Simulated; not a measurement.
**C on the N site + 1 H (wurtzite GaN host)**

Computed with PBE, PAW (plane waves to 420 eV). The supercell holds 96 host sites (3×2×2 repeats of the 8-atom orthorhombic cell), with a 2×2×2 shifted k-point sampling for the final energies. Sites at the start: the N site; H antibonding at the neighbour. Finite-size and sampling errors can reach tenths of an eV here. The semilocal functional narrows the gap, so deep levels can fall outside it. Spin–orbit coupling is left out. Each state is the lowest found from its start.

| charge | moment (μB) | largest move off a lattice site (Å) |
|---|---|---|
| +1 | 1.0 | 0.63 |
| 0 | not spin-polarised | 0.62 |

Not the lowest form: the same atoms on another site or from another start ended lower, by 0.40 eV at charge 0. The table describes this configuration alone.
